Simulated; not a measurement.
Consider GeSe in the GeS type structure (space group Pnma, No. 62; a = 10.520 Å, b = 3.824 Å, c = 4.143 Å; layered, stacked along the Cartesian x axis). Axes: x, y, z lie along a, b, c of the conventional cell.

It is then changed as follows: biaxial strain +1.37 %, plane normal [001], relaxed out of plane (Cartesian); in-plane vectors clamped, the third vector and the atoms free.

Levels (PAW): PBEsol-D3(BJ) (420 eV, without spin-orbit coupling); r2SCAN (500 eV, scalar-relativistic without spin-orbit coupling); HSE06 (420 eV, without spin-orbit coupling).

At the geometry relaxed with PBEsol-D3(BJ), these levels gave the following band gaps, in shuffled order: (a) 0.30 eV, (b) 0.56 eV, (c) 0.08 eV.

### Question
Match each gap to its level.

### Answer
(a) r2SCAN; (b) HSE06; (c) PBEsol-D3(BJ).

Single points use the geometry relaxed with PBEsol-D3(BJ). The hybrid gap comes from the SCF mesh plus the semilocal run's edge points and a few special points and is an upper bound. No phonon test of stability was made. The zero or small gap of GeSe can change with the level of theory.
